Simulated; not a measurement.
**Effect of non-magnetic on SrFeO3**

Base system: SrFeO3 in the cubic perovskite structure (space group Pm-3m, No. 221; a = 3.7819 Å; ferromagnetic; a cell from a computed database, its experimental status unchecked).

Modification: the non-magnetic state is imposed and the cell is relaxed again.

Calculations: PBEsol, no SOC. Γ-centred 12×12×12 mesh, Fermi–Dirac width 0.05 eV.

```json
[
 {"quantity": "volume per atom", "base": "10.82 Å³", "changed": "10.47 Å³", "shift": "-0.35 Å³"},
 {"quantity": "lattice parameter a", "base": "3.782 Å", "changed": "3.740 Å", "shift": "-0.042 Å"},
 {"quantity": "shortest interatomic distance", "base": "1.891 Å", "changed": "1.870 Å", "shift": "-0.021 Å"},
 {"quantity": "energy relative to the base (σ→0)", "base": "0.00 eV/atom", "changed": "+0.18 eV/atom", "shift": "+0.18 eV/atom"},
 {"quantity": "band gap", "base": "zero", "changed": "zero", "shift": "–"}
]
```

Cost of the whole job for the changed cell (relaxation, final SCF and bands): about 40 core-seconds (a rough figure).

Other magnetic orders, which the real material may have, were not ruled out. Whether these cells are dynamically stable was not tested. No Hubbard U is applied, and correlation can decide whether such a compound is a metal. Spin-polarised in the final run: base; the other runs are not. Many cubic perovskites are stable only at high temperature; tilts and polar distortions were not tested. The non-magnetic state has a high density of states at the Fermi level, and at this level the ferromagnetic state lies lower in energy.
